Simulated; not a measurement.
The starting structures come from a database of crystals and need not be the phases stable at ambient conditions.

By PBEsol, the system below comes out a metal.

Number of open channels of spin up (imposed ferromagnetic order) at the Fermi level over the two-dimensional zone of MnNi3 (Pm-3m, Cu3Au type, 4 atoms a cell, 11.1 Å³ an atom, -6 GPa at this level), current along the normal of (110), in fractions of the in-plane reciprocal vectors; no spin-orbit coupling.

Level of theory: PBEsol (plane waves, PAW).

```
|86444444444888884444444446|
|86444444448888888444444446|
|66644044448888888444404466|
|66664444448666668444444666|
|66664444448666668444444666|
|88880666444664664446660888|
|88844644444668664444464488|
|94462664444688864444662644|
|96662664444888884444662666|
|94462664444688864444662644|
|88844644444668664444464488|
|88880666444664664446660888|
|66664444448666668444444666|
|66664444448666668444444666|
|66644044448888888444404466|
|86444444448888888444444446|
|86444444444888884444444446|
|88444444448888888444444448|
```
Scale: ten equal steps from 0 (start of '0') to 5 (end of '9'), in the order '0123456789'; x runs from -0.500 to 0.462, y from -0.500 (bottom) to 0.444 (top).

Question: The cell's area is 17.76 Å². Estimate the mean number of channels and the conductance per area of one spin.

Answer: Mean 2.65 channels, 2 % of the zone closed; G/A = 3.874 × 10⁻⁵ S × 2.65 / 17.76 Å² = 0.58 × 10¹⁵ S/m².
